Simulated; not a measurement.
SiC: uniaxial strain ε_xx = +3.33 %

The parent structure is SiC (space group P6_3mc, No. 186; a = 3.078 Å, c = 10.076 Å). Axes: x lies along a and z along c of the hexagonal cell.

One thing is altered: uniaxial strain ε_xx = +3.33 %, all other strain components held at zero, atoms relaxed at fixed cell.

Level of theory: r2SCAN, no SOC. k-mesh 12×12×4 (Γ-centred); smearing 0.05 eV (Fermi–Dirac).

```json
[
 {"quantity": "space group", "base": "P6_3mc (No. 186)", "changed": "Cmc2_1 (No. 36)", "shift": "–"},
 {"quantity": "shortest interatomic distance", "base": "188.3 pm", "changed": "189.4 pm", "shift": "+1.1 pm"},
 {"quantity": "energy relative to the base (free energy F)", "base": "0 meV/atom", "changed": "+18 meV/atom", "shift": "+18 meV/atom"},
 {"quantity": "pressure (mean of the normal stresses, compression positive)", "base": "0.00 GPa", "changed": "-6.97 GPa", "shift": "-6.97 GPa"},
 {"quantity": "band gap", "base": "2.60 eV", "changed": "2.24 eV", "shift": "-0.36 eV"},
 {"quantity": "gap character", "base": "–", "changed": "indirect, Γ → Y", "shift": "–"},
 {"quantity": "smallest direct gap", "base": "3.78 eV", "changed": "3.72 eV", "shift": "-0.053 eV"},
 {"quantity": "electron mass", "base": "–", "changed": "0.15 mₑ along x, 1.0 mₑ along y, 0.75 mₑ along z (at Y)", "shift": "–"},
 {"quantity": "hole mass", "base": "–", "changed": "1.7 mₑ along x, 0.30 mₑ along y, 1.5 mₑ along z (at Γ)", "shift": "–"},
 {"quantity": "valence-band top at Γ (three highest levels, from the VBM)", "base": "0.00, 0.00, -0.05 eV", "changed": "0.00, -0.04, -0.24 eV", "shift": "–"},
 {"quantity": "largest internal atomic displacement", "base": "–", "changed": "0.027 Å", "shift": "–"},
 {"quantity": "stress (xx, yy, zz, yz, xz, xy; compression positive)", "base": "–", "changed": "(-15.94, -3.38, -1.59, 0.00, 0.00, 0.00) GPa", "shift": "–"}
]
```

Final structure:

```yaml
crystal:
  lattice:
    - [3.18009, 0.00000, 0.00000]
    - [-1.59005, 2.66529, 0.00000]
    - [0.00000, 0.00000, 10.07629]
  atoms:
    - { symbol: Si, position: [0.00243, 0.00485, 0.00065] }
    - { symbol: Si, position: [0.99757, 0.99515, 0.50065] }
    - { symbol: Si, position: [0.66404, 0.32809, 0.75058] }
    - { symbol: Si, position: [0.33596, 0.67191, 0.25058] }
    - { symbol: C, position: [0.99987, 0.99974, 0.81258] }
    - { symbol: C, position: [0.00013, 0.00026, 0.31258] }
    - { symbol: C, position: [0.66161, 0.32322, 0.56183] }
    - { symbol: C, position: [0.33839, 0.67678, 0.06183] }
```

Cost of the whole job for the changed cell (relaxation, final SCF and bands): roughly 4 core-minutes.

Masses are band curvatures over ±0.01 Å⁻¹ around the edge. Whether these cells are dynamically stable was not tested. Labels are those of the standard path for the cell's own space group.
